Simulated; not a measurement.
**Short convergence ladders for TiN (Fm-3m, 2 atoms in the cell)**

```xyz
2
Lattice="0.0000 2.1306 2.1306 2.1306 0.0000 2.1306 2.1306 2.1306 0.0000" Properties=species:S:1:pos:R:3 pbc="T T T"
Ti     0.0000     0.0000     0.0000
N      2.1306     2.1306     2.1306
```

Base method: PBEsol, PAW files made with PBE (plane waves).

Base settings: basis.ecutwfc = 420 eV; kpoints.mp_grid.grid = 13 13 13; hamiltonian.xc = pbesol; hamiltonian.pseudopotentials = {kind: paw} (the program's default PAW files); scf.occupations.method = fermi_dirac; scf.occupations.width = 0.1 eV.

**Zone-centre phonons against the cutoff**

In this ladder: phonons.method = dfpt.

The mesh stays at the base's, so the ladder's end is converged at best in this setting alone.

Frequencies are those of the unrelaxed cell, without the LO-TO term of polar crystals.

Only quantities that move along the ladder and can be compared are tabulated.

```tsv
basis.ecutwfc	highest zone-centre frequency (cm⁻¹)
210 eV	424.4
250 eV	407.8
295 eV	484.0
355 eV	487.8
420 eV	487.9
505 eV	488.3
630 eV	488.4
```

Coarsest basis.ecutwfc that holds the highest zone-centre frequency within 2 cm⁻¹ of the last step, with all finer ones: 355 eV; the step before is off by 4.4 cm⁻¹.

**The force threshold of a relaxation**

On TiN (I4mm, 2 atoms in the cell): one atom moved by 0.15 angstrom.

In this ladder: relax = atoms.

The mesh stays at the base's, so the ladder's end is converged at best in this setting alone.

Only quantities that move along the ladder and can be compared are tabulated.

```csv
relax.f_tol,largest force left (eV/Å),relaxation steps
0.2 eV/Å,0.0079,4
0.1 eV/Å,0.0077,4
0.05 eV/Å,0.0076,4
0.03 eV/Å,0.0075,4
0.02 eV/Å,0.0075,4
0.01 eV/Å,0.0075,4
0.005 eV/Å,0.0001,5
0.002 eV/Å,0.0001,5
0.001 eV/Å,0.0001,5
```

Coarsest relax.f_tol that holds the largest force left within 0.005 eV/Å of the last step, with all finer ones: 0.005 eV/Å; the step before is off by 0.0074 eV/Å.

On the base run: the starting cell has typed, rounded lattice constants, without a prior relaxation at this level. Its lattice was rescaled by up to half a per cent. Spin polarisation is off; with an odd number of electrons in the cell that forces a metal, and a magnetic state may lie lower. In the base run, with a pressure of about -11 GPa the cell is away from its equilibrium volume at this level.

Keys are those of the program.
